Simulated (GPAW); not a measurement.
**Predicting one run from its neighbours: the energy against the mesh, BAs (R3m, 2 atoms in the cell)**

```yaml
crystal:
  lattice:
    - [0.00000, 2.38283, 2.38283]
    - [2.38283, 0.00000, 2.38283]
    - [2.38283, 2.38283, 0.00000]
  atoms:
    - { symbol: B, position: [0.00606, 0.00606, 0.00606] }
    - { symbol: As, position: [0.25000, 0.25000, 0.25000] }
```

Method: PBE, GPAW PAW datasets PBE (gpaw-data 1.0.1) (plane waves; GPAW).

Base settings: mode = pw; ecut = 900 eV; xc = PBE; kpts = 5 5 5; mesh shift (steps) = 0 0 0; occupations.name = fermi-dirac; occupations.width = 0.02 eV; nbands = -6; convergence.density = 1e-05 e/electron; convergence.bands = -4.

The last step of the ladder, which sets the zero, is kpts = 26 26 26.

The starting cell has typed, rounded lattice constants, without a prior relaxation at this level. Its lattice was rescaled by up to half a per cent. One atom was moved a little off its site on purpose.

In a gapped crystal the sum over the mesh converges exponentially with the size of the supercell that the mesh stands for: ln(ΔF) = a + b·N.

| kpts | divisions along the first axis | F less the last step's (meV/atom) | ln of it |
|---|---|---|---|
| 4 4 4 | 4 | 90.68 | 4.507 |
| 5 5 5 | 5 | 28.55 | 3.352 |
| 6 6 6 | 6 | 9.70 | 2.272 |
| 7 7 7 | 7 | ? | ? |
| 8 8 8 | 8 | 1.30 | 0.262 |

Task: Fit the line to the 4 rows given and predict the withheld one.

Result: Means: x̄ = 5.7500, ȳ = 2.5983. Σ(x − x̄)(y − ȳ) = -9.244 and Σ(x − x̄)² = 8.750, so b = -1.056 and a = ȳ − b·x̄ = 8.6703; each further division cuts the miss by a factor of 2.9. The largest residual of the fitted rows is 0.062. At x = 7 the line gives 1.278, that is 3.59 meV/atom. The run gave 3.49 meV/atom, a miss of 0.10 meV/atom (3 %). The table is a window of a longer ladder. The rows were chosen because the form fits them, the withheld one included, so this shows the method and is no test of the form.

Left out of this page: 12 runs of the series outside the window shown, repeating another row's setting, or not comparable.
